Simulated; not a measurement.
Take Ca3PbO in the anti-perovskite structure (space group Pm-3m, No. 221; a = 4.7996 Å) as the base. Axes: x, y, z lie along the cube axes.

The change: uniaxial strain ε_yy = +0.54 %, all other strain components held at zero, atoms relaxed at fixed cell.

Levels (PAW): PBEsol (420 eV, spin-orbit coupling left out); PBEsol+SOC (420 eV, with spin-orbit coupling).

The geometry is relaxed with PBEsol.

```
Item                Value
---------------  --------
PBEsol pressure  -0.3 GPa
```

Problem. What does PBEsol+SOC give at this geometry for the pressure?

Solution. The pressure decreases by 0.2 GPa, from -0.3 GPa to -0.5 GPa.

Single points use the geometry relaxed with PBEsol. Differences between runs with and without spin-orbit coupling are approximate. Whether these cells are dynamically stable was not tested. The runs without spin-orbit coupling are not spin-polarised.
